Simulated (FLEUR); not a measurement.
The end of a FLEUR log for ErAl₂Ge₂ (P-3m1, 5 atoms in the cell) (DFT, LDA (Vosko-Wilk-Nusair), all-electron FLAPW (FLEUR), scalar-relativistic valence):

```
 Iteration:     1   Distance:      96.88824227 me/bohr^3
 Instability in determination of fermi-level,
 doubled temperature broading to continue
 Instability in determination of fermi-level,
 doubled temperature broading to continue
 Instability in determination of fermi-level,
 doubled temperature broading to continue
 Instability in determination of fermi-level,
 doubled temperature broading to continue
 Instability in determination of fermi-level,
 doubled temperature broading to continue
 Instability in determination of fermi-level,
 doubled temperature broading to continue
 Instability in determination of fermi-level,
   [... lines left out ...]
 Instability in determination of fermi-level,
 doubled temperature broading to continue
 Instability in determination of fermi-level,
 doubled temperature broading to continue
 Instability in determination of fermi-level,
 doubled temperature broading to continue
 Instability in determination of fermi-level,
 doubled temperature broading to continue
 Instability in determination of fermi-level,
 doubled temperature broading to continue
 Instability in determination of fermi-level,
 doubled temperature broading to continue
 Instability in determination of fermi-level,
 doubled temperature broading to continue
**************FLEUR-Error*****************
Error message: Determination of fermi-level did not converge
Error occurred in subroutine: ef_newton
Hint: change temp. broad., set gauss = T, or use finer k mesh
Error from PE:0/1
 Last known location:
```

Main settings of its input:

```
key                            value
--------------------  --------------
Kmax                      4.7 1/bohr
GmaxXC                   16.4 1/bohr
xcFunctional                     vwn
jspins                             2
l_soc                              F
mode                            hist
fermiSmearingEnergy   0.00367493 Htr
mesh (inpgen div1-3)           2 2 1
inpgen gamma flag               true
Gmax                     16.4 1/bohr
numbands                           0
maxIterBroyd                      15
```

Q: What can be behind this stop?

A: The search for the Fermi level failed right after the first iteration, so a higher limit on iterations wouldn't help. The code had already doubled the broadening many times without success. The very coarse 2 × 2 × 1 k-mesh, with an open 4f shell, is one possible cause. A poor density after the first step is another. The log's own hint is to change the broadening, switch to Gaussian smearing or use a finer k-mesh; this one run doesn't show which would cure it.

The starting cell comes from a database of computed structures (which also holds hypothetical and non-ambient phases and stackings), without a prior relaxation at this level. Values depend on the basis (sphere radii, cutoffs, local orbitals), which need not be converged.
